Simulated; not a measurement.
Terminations of the (100) surface of fcc Cu, measured from the surface 'clean 1x1'. Atoms come from or go to: Cu: fcc Cu, Fe: bcc Fe, ferromagnetic, Ge: germanium, I: ½ I2(g), Mn: fcc-type Mn, layered antiferromagnet, Pb: fcc Pb, Re: hcp Re, Rh: fcc Rh, Se: trigonal Se, Te: trigonal Te. ΔE is the energy of forming the row's surface from that one (negative: more stable at these reservoirs); the vacuum level's shift is aligned on the shared bottom. No zero-point or thermal terms. These are constructed structures in small cells; real faces may alloy, dewet or reconstruct in larger ones, and not all known structures of the face are among them. Slabs of about 9 Å with all that they carry, Fermi-Dirac smearing of 0.1 eV. Bottom of the slabs: a bare face, its two planes held. Relaxed from the named starts with such symmetry as they have, on meshes of like density; energies extrapolated to zero smearing; no spin-orbit coupling, no U. Spin-polarised runs, if any, are marked in brackets, and their order is one that fits the cell; the others ran without spin. A dash marks a value that is undefined for that row (no clear gap, or no work function of a gapped slab) or was not read reliably on its mesh.

Level of theory: PBE (plane waves to 420 eV, PAW).

```csv
surface,atoms added per 1x1,ΔE per 1x1 (eV),shift of the vacuum level (eV),work function (eV)
a layer of Ge in place of the third plane,"-1 Cu, +1 Ge",(withheld),0.14,4.59
"p(2x2) layer of I, one a cell, on the site that continues the host's stacking",+0.25 I,-0.43,-0.16,4.37
"p(2x2) layer of Pb, one a cell, on the site that continues the host's stacking",+0.25 Pb,-0.09,-0.63,3.87
clean 1x1,none,0.00,0.00,4.53
a layer of Rh in place of the second plane,"-1 Cu, +1 Rh",(withheld),0.16,4.73
"c(2x2) surface alloy, Mn on one Cu site of the top plane [spin, 4.2 μB a cell]","-0.5 Cu, +0.5 Mn",0.23,-0.24,4.28
"c(2x2) layer of Se, one a cell, on the site that continues the host's stacking",+0.5 Se,-0.61,0.55,5.10
"p(2x2) layer of Te, one a cell, on the site that continues the host's stacking",+0.25 Te,-0.40,0.16,4.69
"a layer of Fe in place of the third plane [spin, 2.6 μB a cell]","-1 Cu, +1 Fe",0.31,-0.09,4.49
"a pseudomorphic layer of Mn in the host's stacking [spin, 3.8 μB a cell]",+1 Mn,(withheld),-0.30,4.23
one row in 2 of the top plane missing,-0.5 Cu,0.13,-0.21,4.32
a pseudomorphic layer of Re in the host's stacking,+1 Re,1.23,0.91,5.40
```

**Question.** Fill in the missing entries.

**Answer.** 
- a layer of Ge in place of the third plane, ΔE per 1x1 (eV): 0.58
- a layer of Rh in place of the second plane, ΔE per 1x1 (eV): 0.30
- a pseudomorphic layer of Mn in the host's stacking [spin, 3.8 μB a cell], ΔE per 1x1 (eV): 0.74
